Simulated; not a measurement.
A thermal frame of MoS2 (2H layers), cell Mo32S64, with the crystal as the starting point [in the run: it stayed crystalline; mean temperature 300 K (target 300 K); density 4.99 g/cm³], from MD with PBE + D3(BJ) at 300 K. Level of theory: PBE + D3(BJ) (plane waves, PAW).

```
Quantity                                           Value
-----------------  -------------------------------------
plane-wave cutoff                                 420 eV
k-points                                          Γ only
Fermi-Dirac width                               0.026 eV
spin               not polarised; no spin-orbit coupling
```

A check of the k-sampling: on the last frame of the same run a denser mesh moved the PBE + D3(BJ) forces by 0.015 eV/Å rms, the static pressure by -0.40 GPa and the free energy by -16 meV/atom.

```yaml
crystal:
  lattice:
    - [12.60020, 0.00000, 0.00000]
    - [0.00000, 10.97338, 0.00000]
    - [0.00000, 0.00000, 12.32596]
  atoms:
    - { symbol: S, position: [0.12548, 0.08272, 0.37967] }
    - { symbol: S, position: [0.99961, 0.16126, 0.88203] }
    - { symbol: S, position: [0.00161, 0.16411, 0.62723] }
    - { symbol: S, position: [0.13304, 0.06778, 0.12489] }
    - { symbol: S, position: [0.99586, 0.32864, 0.38160] }
    - { symbol: S, position: [0.13559, 0.42293, 0.87426] }
    - { symbol: S, position: [0.12536, 0.41570, 0.62812] }
    - { symbol: S, position: [0.00125, 0.33001, 0.12458] }
    - { symbol: Mo, position: [0.12972, 0.08295, 0.75336] }
    - { symbol: Mo, position: [0.00371, 0.16457, 0.25349] }
    - { symbol: Mo, position: [0.00465, 0.32967, 0.75687] }
    - { symbol: Mo, position: [0.11718, 0.40828, 0.25700] }
    - { symbol: S, position: [0.12969, 0.56875, 0.38606] }
    - { symbol: S, position: [0.00361, 0.67049, 0.87345] }
    - { symbol: S, position: [0.99916, 0.67155, 0.62607] }
    - { symbol: S, position: [0.11501, 0.57314, 0.12958] }
    - { symbol: S, position: [0.99606, 0.82458, 0.38477] }
    - { symbol: S, position: [0.13511, 0.92135, 0.87671] }
    - { symbol: S, position: [0.12942, 0.92673, 0.62064] }
    - { symbol: S, position: [0.00267, 0.82824, 0.12942] }
    - { symbol: Mo, position: [0.12704, 0.58749, 0.74761] }
    - { symbol: Mo, position: [0.99657, 0.66072, 0.26336] }
    - { symbol: Mo, position: [0.00812, 0.84253, 0.74853] }
    - { symbol: Mo, position: [0.12038, 0.91461, 0.25358] }
    - { symbol: S, position: [0.37710, 0.07392, 0.39027] }
    - { symbol: S, position: [0.25541, 0.16352, 0.87823] }
    - { symbol: S, position: [0.24934, 0.16275, 0.62176] }
    - { symbol: S, position: [0.36798, 0.08771, 0.13172] }
    - { symbol: S, position: [0.25340, 0.33155, 0.38072] }
    - { symbol: S, position: [0.38165, 0.41338, 0.87680] }
    - { symbol: S, position: [0.37956, 0.41908, 0.62850] }
    - { symbol: S, position: [0.24774, 0.32874, 0.13024] }
    - { symbol: Mo, position: [0.38028, 0.07961, 0.74568] }
    - { symbol: Mo, position: [0.25072, 0.16133, 0.25536] }
    - { symbol: Mo, position: [0.25039, 0.33274, 0.75090] }
    - { symbol: Mo, position: [0.37397, 0.41299, 0.25523] }
    - { symbol: S, position: [0.37438, 0.58224, 0.38022] }
    - { symbol: S, position: [0.24826, 0.67522, 0.88531] }
    - { symbol: S, position: [0.25329, 0.66893, 0.62212] }
    - { symbol: S, position: [0.37053, 0.57075, 0.12991] }
    - { symbol: S, position: [0.25385, 0.83252, 0.37784] }
    - { symbol: S, position: [0.38664, 0.92113, 0.88471] }
    - { symbol: S, position: [0.38141, 0.91619, 0.62683] }
    - { symbol: S, position: [0.24841, 0.82540, 0.12389] }
    - { symbol: Mo, position: [0.38109, 0.58361, 0.75212] }
    - { symbol: Mo, position: [0.24742, 0.65263, 0.25331] }
    - { symbol: Mo, position: [0.25589, 0.84045, 0.75175] }
    - { symbol: Mo, position: [0.37490, 0.92162, 0.25617] }
    - { symbol: S, position: [0.62085, 0.09519, 0.38275] }
    - { symbol: S, position: [0.50437, 0.16335, 0.88006] }
    - { symbol: S, position: [0.50637, 0.16602, 0.62006] }
    - { symbol: S, position: [0.61916, 0.07192, 0.12265] }
    - { symbol: S, position: [0.49168, 0.32492, 0.38191] }
    - { symbol: S, position: [0.61928, 0.40775, 0.88774] }
    - { symbol: S, position: [0.62489, 0.41226, 0.63599] }
    - { symbol: S, position: [0.49532, 0.32986, 0.12631] }
    - { symbol: Mo, position: [0.62736, 0.08083, 0.75122] }
    - { symbol: Mo, position: [0.49641, 0.16301, 0.24894] }
    - { symbol: Mo, position: [0.50108, 0.32202, 0.75828] }
    - { symbol: Mo, position: [0.61791, 0.41101, 0.25851] }
    - { symbol: S, position: [0.61517, 0.58411, 0.38751] }
    - { symbol: S, position: [0.50241, 0.66329, 0.88459] }
    - { symbol: S, position: [0.49953, 0.66231, 0.62570] }
    - { symbol: S, position: [0.62400, 0.57433, 0.12304] }
    - { symbol: S, position: [0.50586, 0.83433, 0.37563] }
    - { symbol: S, position: [0.63339, 0.91382, 0.88203] }
    - { symbol: S, position: [0.62443, 0.90615, 0.62460] }
    - { symbol: S, position: [0.49646, 0.83799, 0.12625] }
    - { symbol: Mo, position: [0.62783, 0.57749, 0.75778] }
    - { symbol: Mo, position: [0.49429, 0.66928, 0.24622] }
    - { symbol: Mo, position: [0.50599, 0.82983, 0.75388] }
    - { symbol: Mo, position: [0.62991, 0.91334, 0.25368] }
    - { symbol: S, position: [0.87207, 0.07978, 0.37150] }
    - { symbol: S, position: [0.75076, 0.15756, 0.88206] }
    - { symbol: S, position: [0.75278, 0.16769, 0.62598] }
    - { symbol: S, position: [0.88374, 0.07602, 0.13052] }
    - { symbol: S, position: [0.74900, 0.33252, 0.38703] }
    - { symbol: S, position: [0.87525, 0.42235, 0.88487] }
    - { symbol: S, position: [0.87460, 0.40979, 0.63181] }
    - { symbol: S, position: [0.74128, 0.33812, 0.13334] }
    - { symbol: Mo, position: [0.87711, 0.08004, 0.75620] }
    - { symbol: Mo, position: [0.74693, 0.17039, 0.25658] }
    - { symbol: Mo, position: [0.75135, 0.33245, 0.76036] }
    - { symbol: Mo, position: [0.87110, 0.41767, 0.25625] }
    - { symbol: S, position: [0.87139, 0.58260, 0.38835] }
    - { symbol: S, position: [0.75083, 0.66952, 0.87834] }
    - { symbol: S, position: [0.75744, 0.66578, 0.61691] }
    - { symbol: S, position: [0.87599, 0.58407, 0.12942] }
    - { symbol: S, position: [0.74933, 0.82524, 0.38200] }
    - { symbol: S, position: [0.88443, 0.91595, 0.88135] }
    - { symbol: S, position: [0.88429, 0.91676, 0.62411] }
    - { symbol: S, position: [0.74756, 0.82695, 0.12453] }
    - { symbol: Mo, position: [0.87142, 0.58402, 0.75149] }
    - { symbol: Mo, position: [0.74718, 0.65834, 0.25432] }
    - { symbol: Mo, position: [0.75482, 0.83046, 0.75240] }
    - { symbol: Mo, position: [0.87316, 0.91063, 0.25548] }
```

Give the forces on atoms 2, 6, 9, 14, 17, 19, 20, 28, 31, 32, 37, 53, 63, 68, 85, 90 (eV/Å), the Kohn-Sham gap at the supercell's Γ point.


```tsv
atom	Fx Fy Fz
S2	0.620 0.372 0.129
S6	-0.942 -0.187 0.829
Mo9	-0.587 0.566 -0.233
S14	-0.287 0.122 0.074
S17	0.302 0.957 0.131
S19	0.482 -0.648 0.156
S20	-0.801 -0.463 0.133
S28	0.692 -1.002 -1.592
S31	-0.066 -0.729 -0.193
S32	-0.304 -0.015 -0.155
S37	0.206 -0.013 -0.104
S53	0.490 0.104 0.077
S63	1.024 0.116 0.230
S68	0.278 -0.029 -0.174
S85	-0.259 -0.509 -0.381
S90	-0.433 -0.329 -0.203
```
- Kohn-Sham gap at the supercell's Γ point = 0.89 eV
